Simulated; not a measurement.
Data:

```yaml
crystal:
  lattice:
    - [2.96548, 0.00000, 0.00000]
    - [0.00000, 4.19382, 0.00000]
    - [0.00000, 0.00000, 15.00000]
  atoms:
    - { symbol: Fe, position: [0.00000, 0.25000, 0.50000] }
    - { symbol: Rh, position: [0.50000, 0.75000, 0.50000] }
```

Spin-polarised, with starting moments of sign Fe+ Rh+.

Level of theory: PBEsol, no spin-orbit coupling. k-mesh 16×11×1 (Γ-centred); smearing 0.05 eV (Fermi–Dirac). The cell is a slab with vacuum along z.

Task: Predict the largest site moment and layer's space group.

Result: The largest site moment is 3.28 μB and the layer's space group (with vacuum) is Pmmm (No. 47).

The magnetic state is the one reached from the starting moments; the real material's order can differ, and small cells can't hold many antiferromagnetic ones. Stability against distortions was not tested. The cell was made from FeRh in the CsCl type structure (space group Pm-3m, No. 221; ferromagnetic) by this change: a free-standing slab of 1 layer (2 atoms, 2 a layer) is cut normal to [110], with 15 Å of vacuum and the in-plane cell held at bulk; forces were under the threshold from the start, so the atoms kept their bulk positions.
